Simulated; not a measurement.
## Ni under a change: biaxial strain +2.61 %, plane normal [001], relaxed out of plane

Consider Ni in the fcc (Cu type) structure (space group Fm-3m, No. 225; a = 3.5206 Å; ferromagnetic; relaxed with 0.1 eV smearing). Axes: x, y, z lie along the cube axes.

Perturbation: biaxial strain +2.61 %, plane normal [001], relaxed out of plane (Cartesian); in-plane vectors clamped, the third vector and the atoms free.

The values are results of PBE (plane waves to 420 eV, PAW, no spin-orbit coupling), not measurements. Γ-centred 32×32×32 mesh, Fermi–Dirac width 0.1 eV.

The volume per atom grows by 0.22 Å³ to 11.13 Å³ and the space group becomes I4/mmm (No. 139) (base: Fm-3m (No. 225)). The shortest interatomic distance drops by 0.005 Å (2.489 Å → 2.484 Å) and the energy grows by 10 meV/atom. The pressure (mean of the normal stresses, compression positive) goes from zero to -3.6 GPa and the band gap is still zero. The magnetic state remains ferromagnetic and the largest site moment stays 0.67 μB. The out-of-plane strain amounts to -3.11 % and the ratio −ε⊥/ε∥ is 1.19.

Final structure (turned so that z lies along the plane normal):

```
CELL_PARAMETERS angstrom
      2.55445     0.00000     0.00000
      0.00000     2.55445     0.00000
      1.27723    -1.27723     1.70558
ATOMIC_POSITIONS crystal
  Ni 0.00000 0.00000 0.00000
```

Cost of the whole job for the changed cell (relaxation, final SCF and bands): about 5 core-minutes (a rough figure).

The magnetic state is the one reached from the starting moments; the real material's order can differ, and small cells can't hold many antiferromagnetic ones. Whether these cells are dynamically stable was not tested.

The program is a quantum-chemistry and plane-wave code.
